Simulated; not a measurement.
Functionals compared on CH3 on the 1x1 (110) surface of bcc Mo, one in a 2x2 cell, started at the site 'bridge Mo-Mo (span 3.2 Å)', in the program (plane waves, PAW). The structure was relaxed with PBE; the other rows are single points on it, each with its references at the same level. Cutoff 420 eV (500 eV for r2SCAN).

Set-up: 20 atoms, 6.5 Å thick at the start under the adsorbate (thin: gaps and levels are the slab's own); mesh 6x6x1; 0.1 eV smearing; dipole correction on; 8 atoms held, the rest relaxed; start symmetry kept, larger cells not searched; no spin, no spin-orbit, no U, no dispersion correction. At the end it is bonded to 3 Mo. In PBE it is, or lies within 0.03 eV of, the lowest of the starts that converged. These notes are the PBE run's. Adsorption energies are against CH4(g) − ½ H2(g). A negative adsorption energy means that the adsorbate is more stable on the surface than in its reference.

```tsv
functional	adsorption energy (eV)	work function of the top face (eV)	change of the work function (eV)	rough cost of the single point
PBE	0.03	3.68	-0.91	–
RPBE	0.31	3.57	-0.87	around 2.4 core-minutes (rough)
r2SCAN	-0.12	3.68	-0.95	very roughly 4 core-minutes
```

The program is an electronic-structure code.
